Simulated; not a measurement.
Cs2AgBiBr6: response to strain

Take Cs2AgBiBr6 (space group Fm-3m, No. 225; a = 11.187 Å) as the base. Axes: x, y, z lie along the cube axes.

Strains are applied to the cell and any free atomic positions relax.

Method: PBEsol (PAW, spin-orbit coupling left out).

Notes on the quantities. pressure: mean of the normal stresses, compression positive.

```tsv
variant	hole mass	band gap	pressure	largest internal atomic displacement
base	0.17 mₑ along k, 0.69 mₑ across (at X)	1.10 eV	0.0 kbar	–
uniaxial strain ε_zz = +0.75 %	0.17 mₑ along x, 0.57 mₑ along y, 0.80 mₑ along z (at X)	1.09 eV	-2.0 kbar	0.012 Å
uniaxial strain ε_zz = +1.50 %	0.18 mₑ along x, 0.50 mₑ along y, 0.95 mₑ along z (at X)	1.08 eV	-3.7 kbar	0.025 Å
uniaxial strain ε_zz = +2.25 %	0.18 mₑ along x, 0.45 mₑ along y, 1.1 mₑ along z (at X)	1.08 eV	-5.2 kbar	0.040 Å
uniaxial strain ε_zz = +3.00 %	0.18 mₑ along x, 0.41 mₑ along y, 1.3 mₑ along z (at X)	1.07 eV	-6.7 kbar	0.054 Å
```

With Bi present, leaving out spin-orbit coupling can change the band edges. Masses are band curvatures over ±0.01 Å⁻¹ around the edge. Along k means along the line from Γ to the band edge. Whether these cells are dynamically stable was not tested.
